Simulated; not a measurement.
**Thickness series in GaSe**

Base system: GaSe in the beta-GaS type structure (space group P6_3/mmc, No. 194; a = 3.754 Å, c = 16.118 Å; layered, stacked along the Cartesian z axis).

Free-standing slabs (4 atom(s) a layer) normal to the stacking axis with 15 Å of vacuum; in-plane cell relaxed.

Method: r2SCAN+rVV10/PAW, scalar-relativistic without spin-orbit coupling.

| number of layers | band gap (eV) |
|---|---|
| 1 | 2.59 |
| 2 | ? |
| 3 | 1.86 |
| 4 | 1.73 |

**Question.** Fit E_g(N) = E_bulk + A N^(−s) with E_bulk = 1.47 eV, fitted as a line in log–log form to the rows shown and predict the withheld row.

**Answer.** Least squares on the printed values gives A = 1.13 eV, s = 1.03 (largest residual 0.02 eV); this predicts 2.03 eV, and the run gives 2.09 eV, 0.06 higher.

Stability against distortions was not tested.
